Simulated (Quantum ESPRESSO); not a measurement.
Output of a Quantum ESPRESSO run (abridged):

```
     file Sc.pbe-spn-kjpaw_psl.1.0.0.UPF: wavefunction(s)  3S 3P 3D renormalized
     file Cu.pbe-dn-kjpaw_psl.1.0.0.UPF: wavefunction(s)  4S 3D renormalized
     G-vector sticks info
     --------------------
     sticks:   dense  smooth     PW     G-vecs:    dense   smooth      PW
     Sum        1951     973    325                55197    19425    3795

     bravais-lattice index     =            7
     lattice parameter (alat)  =       7.1976  a.u.
     unit-cell volume          =     354.3078 (a.u.)^3
     number of atoms/cell      =            4
     number of atomic types    =            2
     number of electrons       =        44.00
     number of Kohn-Sham states=           26
     kinetic-energy cutoff     =      55.0000  Ry
     charge density cutoff     =     440.0000  Ry
     scf convergence threshold =      1.0E-10
     mixing beta               =       0.7000
     number of iterations used =            8  plain     mixing
     Exchange-correlation= PBESOL
                           (   1   4  10   8   0   0   0)

     crystal axes: (cart. coord. in units of alat)
               a(1) = (   0.500000  -0.500000   0.950221 )
               a(2) = (   0.500000   0.500000   0.950221 )
               a(3) = (  -0.500000  -0.500000   0.950221 )

     reciprocal axes: (cart. coord. in units 2 pi/alat)
               b(1) = (  1.000000 -1.000000  0.000000 )
               b(2) = (  0.000000  1.000000  0.526194 )
               b(3) = ( -1.000000  0.000000  0.526194 )

     ./Sc.pbe-spn-kjpaw_psl.1.0.0.UPF
     Pseudo is Projector augmented-wave + core cor, Zval = 11.0
     Shape of augmentation charge: PSQ
     Using radial grid of 1173 points,  6 beta functions with:
     Q(r) pseudized with 0 coefficients

     ./Cu.pbe-dn-kjpaw_psl.1.0.0.UPF
     Pseudo is Projector augmented-wave + core cor, Zval = 11.0
     Shape of augmentation charge: PSQ
     Using radial grid of 1199 points,  6 beta functions with:
     Q(r) pseudized with 0 coefficients

     atomic species   valence    mass     pseudopotential
     Sc               11.00    44.95590     Sc( 1.00)
     Cu               11.00    63.54600     Cu( 1.00)

     16 Sym. Ops., with inversion, found

   Cartesian axes

     site n.     atom                  positions (alat units)
         1        Sc     tau(   1) = (   0.0000000   0.0000000   0.0000000  )
         2        Cu     tau(   2) = (  -0.5000000   0.0000000   0.4751103  )
         3        Cu     tau(   3) = (   0.0000000   0.5000000   0.4751103  )
         4        Cu     tau(   4) = (   0.0000000   0.0000000   0.9502206  )

     number of k points=   102  Fermi-Dirac smearing, width (Ry)=  0.0100

     Number of k-points >= 100: set verbosity='high' to print them.

     Dense  grid:    55197 G-vectors     FFT dimensions: (  60,  60,  60)

     Smooth grid:    19425 G-vectors     FFT dimensions: (  45,  45,  45)

     Initial potential from superposition of free atoms

     starting charge      43.9968, renormalised to      44.0000

     Self-consistent Calculation

     iteration #  1     ecut=    55.00 Ry     beta= 0.70
     Davidson diagonalization with overlap
     ethr =  1.00E-02,  avg # of iterations =  2.0

     total energy              =    -786.10395962 Ry
     estimated scf accuracy    <       0.49806749 Ry

     iteration #  2     ecut=    55.00 Ry     beta= 0.70
     Davidson diagonalization with overlap
     ethr =  1.13E-03,  avg # of iterations =  6.7

     total energy              =    -786.17945676 Ry
     estimated scf accuracy    <       2.49891932 Ry

     iteration #  3     ecut=    55.00 Ry     beta= 0.70
     Davidson diagonalization with overlap
     ethr =  1.13E-03,  avg # of iterations =  2.7

     total energy              =    -786.46752386 Ry
     estimated scf accuracy    <       0.09440409 Ry

   [... 18 blocks of this kind left out ...]

     iteration # 22     ecut=    55.00 Ry     beta= 0.70
     Davidson diagonalization with overlap
     ethr =  3.39E-12,  avg # of iterations =  5.9

     total energy              =    -786.47911486 Ry
     estimated scf accuracy    <          1.9E-10 Ry

     iteration # 23     ecut=    55.00 Ry     beta= 0.70
     Davidson diagonalization with overlap
     ethr =  4.30E-13,  avg # of iterations =  6.4

     End of self-consistent calculation

     Number of k-points >= 100: set verbosity='high' to print the bands.

     the Fermi energy is    13.2072 ev

!    total energy              =    -786.47911486 Ry
     estimated scf accuracy    <          2.4E-11 Ry
     smearing contrib. (-TS)   =      -0.00790558 Ry
     internal energy E=F+TS    =    -786.47120929 Ry

     The total energy is F=E-TS. E is the sum of the following terms:
     one-electron contribution =    -111.58509357 Ry
     hartree contribution      =     110.08326749 Ry
     xc contribution           =    -149.83422156 Ry
     ewald contribution        =    -313.59248250 Ry
     one-center paw contrib.   =    -321.54267914 Ry

     convergence has been achieved in  23 iterations

     Forces acting on atoms (cartesian axes, Ry/au):

     atom    1 type  1   force =     0.00000000    0.00000000    0.00000000
   [... zero for the other atoms too ...]

     Total force =     0.000000     Total SCF correction =     0.000000

          total   stress  (Ry/bohr**3)                   (kbar)     P=       42.93
   0.00029731  -0.00000000  -0.00000000           43.74       -0.00       -0.00
  -0.00000000   0.00029731   0.00000000           -0.00       43.74        0.00
  -0.00000000   0.00000000   0.00028097           -0.00        0.00       41.33

   JOB DONE.
```

Q: What input produced this log?

A: Other spellings and defaults could give the same log, and not every line can be read from it. The input that was run (DFT, PBEsol, plane waves, PSlibrary PAW (PBE) pseudopotentials):

```fortran
&CONTROL
  calculation = 'scf'
  prefix = 'sccu3'
  outdir = './tmp'
  pseudo_dir = './'
  tprnfor = .true.
  tstress = .true.
/
&SYSTEM
  ibrav = 7
  celldm(1) = 7.1975624073
  celldm(3) = 1.900441242958
  nat = 4
  ntyp = 2
  ecutwfc = 55
  ecutrho = 440
  occupations = 'smearing'
  smearing = 'fermi-dirac'
  degauss = 0.0099958
  input_dft = 'pbesol'
/
&ELECTRONS
  conv_thr = 1e-10
  mixing_beta = 0.7
/
ATOMIC_SPECIES
Sc    44.9559  Sc.pbe-spn-kjpaw_psl.1.0.0.UPF
Cu    63.5460  Cu.pbe-dn-kjpaw_psl.1.0.0.UPF
ATOMIC_POSITIONS {crystal}
Sc    0.0000000000    0.0000000000    0.0000000000
Cu   -0.5000000000    0.2500000000    0.7500000000
Cu   -0.5000000000    0.7500000000    0.2500000000
Cu    0.0000000000    0.5000000000    0.5000000000
K_POINTS {automatic}
10 10 10  0 0 0
```

The starting cell comes from a database of computed structures (which also holds hypothetical and non-ambient phases and stackings), without a prior relaxation at this level. Its lattice was rescaled by a random factor within 2.5 % of one. Spin polarisation is off. With a pressure of about 4 GPa the cell is away from its equilibrium volume at this level.
